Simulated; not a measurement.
Seebeck coefficient (μV/K, mean over directions) of n-type ScCuO2 (R-3m) against carrier density, PBEsol, rigid bands. Computed gap 2.19 eV; densities at which minority carriers matter at this gap, or further valleys turn the trend, are left out. Conductivity mass 0.70 mₑ (harmonic mean over directions), N_c = 6.5e19 cm⁻³ at 300 K.

```json
[
 {"electron density": "1e16 cm⁻³", "300 K": "-975", "500 K": "[?]"},
 {"electron density": "1e17 cm⁻³", "300 K": "[?]", "500 K": "[?]"},
 {"electron density": "1e18 cm⁻³", "300 K": "-578", "500 K": "-655"},
 {"electron density": "3e18 cm⁻³", "300 K": "-484", "500 K": "-560"},
 {"electron density": "1e19 cm⁻³", "300 K": "-381", "500 K": "-457"},
 {"electron density": "3e19 cm⁻³", "300 K": "-289", "500 K": "-364"},
 {"electron density": "1e20 cm⁻³", "300 K": "-195", "500 K": "-265"},
 {"electron density": "3e20 cm⁻³", "300 K": "-124", "500 K": "-183"},
 {"electron density": "1e21 cm⁻³", "300 K": "-70", "500 K": "-110"}
]
```

**Question.** Some entries are withheld; supply them.

**Answer.** 
- 1e16 cm⁻³, 500 K: -1052
- 1e17 cm⁻³, 300 K: -777
- 1e17 cm⁻³, 500 K: -853

Rigid bands with a gap fixed in temperature, one relaxation time for all states, no polarons or phonon drag, and whether or not such doping can be reached. Spin-orbit coupling is left out.

Formula and space group known from diffraction (Crystallography Open Database), not checked to be the room-temperature form: ScCuO2 (R-3m).
